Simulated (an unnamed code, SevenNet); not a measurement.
ZrAu₂ (I4/mmm, No. 139; cell taken from a computed entry): properties by level of theory

```
level (code)     equilibrium lattice constant a (Å)  lattice parameter c (Å)
---------------  ----------------------------------  -----------------------
SevenNet-0                                    3.615                    8.838
SevenNet-l3i5                                 3.623                    8.824
PBE (unnamed code)                                  3.596                    8.851
PBEsol (unnamed code)                               3.543                    8.732
```

Caveats: the relaxation could not lower the start's symmetry, so the cell can be a saddle point above a distorted one (SevenNet-0, SevenNet-l3i5, PBE, PBEsol). The unnamed code's density-functional and Hartree–Fock values are scalar-relativistic unless marked +SOC, with PAW data made under PBE.

The computed numbers hold no vibrational or temperature effects.

The unnamed code is a first-principles code.
